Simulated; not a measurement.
## BaAg2GeS4: energy against strain

BaAg2GeS4 (I-42m, 22.765 Å³/atom and stress up to 0.01 GPa in the relaxed cell, c along z) under an equal strain ε in the (001) plane with the normal axis free, as in a coherent film. PBEsol in a plane-wave DFT program (PAW, default set), 420 eV, 7×7×7 Γ-centred mesh, Fermi-Dirac smearing 0.05 eV; ions are relaxed, or left where forces stay under 0.02 eV/Å, within the symmetry of each cell.

Here s stands for strain and y for E less E0.

| strain (%) | E less E0 (meV/atom) |
|---|---|
| -1.50 | 2.87 |
| -0.75 | 0.73 |
| 0.00 | 0.00 |
| 0.75 | 0.75 |
| 1.50 | 3.01 |
| 3.00 | ? |

Fit y of the 5 rows that show it with a parabola. Least squares gives y = 0.003 + 0.0400·s + 1.3054·s². Residuals (row less fit): -0.010, 0.023, -0.003, -0.017, 0.010; standard error 0.023 (degrees of freedom: 2). The quadratic coefficient over the volume, 1.3054 meV × 10⁴ × 0.1602 / 22.765 Å³, is the biaxial elastic modulus of this plane = 91.9 ± 0.8 GPa (± standard error of the fit, which holds the terms cut off).

Q: Estimate the missing y (s = 3.00); what did the run itself give?

A: y = 0.003 + 0.0400 × 3.00 + 1.3054 × 3.00² = 11.872 meV/atom. The calculation gives 12.02 meV/atom, 0.148 meV/atom above the prediction (1.2 % of the range of y in the table). The row lies outside the fitted rows, so this is an extrapolation. From the scatter of the fitted rows alone, a prediction at this place has a standard error of 0.093 meV/atom, so the miss is 1.6 times that.

A polynomial of degree 3 through the 8 other runs of the series gives 12.25 there, above the calculated 12.02: a cubic term raises the prediction but overshoots, and terms of higher order weren't tried. The start is a measured cell from the literature; how it stands against other phases or cation orders wasn't checked. Rows are the converged runs of the series near zero and its far end; series whose fitted rows scatter by over a few per cent of the range, as at a crossing or softening among them, aren't shown in this form, nor equations of state whose B0' disagrees with the runs' pressures. Most that stay on the fit to the last digits aren't either.
